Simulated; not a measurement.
Start of a relaxation of (Pb,Sn)(Se,Te) alloy cell Pb3SnSe2Te2 (rock salt start), prepared with a machine-learned potential:

```xyz
16
Lattice="-0.0003 6.3477 6.3472 6.3469 0.0000 6.3469 6.3472 6.3477 -0.0003" Properties=species:S:1:pos:R:3 pbc="T T T"
Pb     0.0000     0.1003     0.0000
Pb     3.0780     3.1738    -0.0957
Pb     3.1734    -0.1003     3.1734
Sn     6.4576     3.1738     3.2838
Sn    -0.1107     3.1738     3.0631
Pb     3.1734     6.4480     3.1734
Pb     3.2689     3.1738     6.4426
Pb     6.3469     6.2473     6.3469
Te     3.1734     3.1738     3.1734
Te     6.3470     6.3476     3.1733
Se     6.3469     3.1738     6.3469
Se     9.5205     6.3476     6.3467
Se     3.1733     6.3477     6.3470
Te     6.3469     9.5215     6.3469
Te     6.3467     6.3476     9.5205
Se     9.5203     9.5215     9.5203
```

These are PBE (plane waves to 420 eV, PAW) values and carry that method's errors. Spin–orbit coupling is left out. Its k-point mesh 4×4×4, Fermi–Dirac width 0.01 eV.

Held fixed: nothing of the cell; free forces relaxed under 0.03 eV/Å.

Question: What does it relax into, and how much energy is released?

Answer: The energy falls by 0.044 eV, and the end has space group Imma, which the start had and the run cannot lower.

```xyz
16
Lattice="-0.0031 6.3546 6.3631 6.3599 0.0000 6.3599 6.3631 6.3546 -0.0031" Properties=species:S:1:pos:R:3 pbc="T T T"
Pb     0.0000     0.0696     0.0000
Pb     3.1173     3.1773    -0.0658
Pb     3.1800    -0.0696     3.1800
Sn     6.4335     3.1773     3.2504
Sn    -0.0735     3.1773     3.1096
Pb     3.1800     6.4242     3.1800
Pb     3.2427     3.1773     6.4258
Pb     6.3599     6.2849     6.3599
Te     3.1800     3.1773     3.1800
Te     6.3615     6.3546     3.1784
Se     6.3599     3.1773     6.3599
Se     9.5415     6.3546     6.3584
Se     3.1784     6.3546     6.3615
Te     6.3599     9.5319     6.3599
Te     6.3584     6.3546     9.5415
Se     9.5399     9.5319     9.5399
```
